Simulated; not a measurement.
```xyz
2
Lattice="13.0000 0.0000 0.0000 0.0000 11.0000 0.0000 0.0000 0.0000 3.2019" Properties=species:S:1:pos:R:3 pbc="T T T"
Cd     5.0427     5.5000     0.0000
Cd     7.9573     5.5000     1.6009
```

Levels: PBE (plane waves to 420 eV, PAW); PBE with spin-orbit coupling; r2SCAN (plane waves to 500 eV, PAW). Unmarked values and the geometry are of the first. Mesh 1×1×72. No spin polarisation. One-dimensional cell, images about 11 Å apart. A hypothetical model. Only distortions within the start's symmetry and period were free. Pairing along the axis, which can open a gap, is among the distortions not tried. Buckling under compression is shut out by symmetry and the short period.

Task: Give the properties of this body.

Result: 
```
Quantity                                                                   Result
----------------------------------  ---------------------------------------------
PBE gap                             0.46 eV, indirect, from k = 0.438 × 2π/c to Γ
electron mass along the axis (PBE)                                        0.86 mₑ
hole mass along the axis (PBE)                                           0.039 mₑ
PBE+SOC gap at this geometry                                              0.46 eV
r2SCAN gap at this geometry                                               0.48 eV
axial stiffness dF/dε                                                      3.4 nN
```
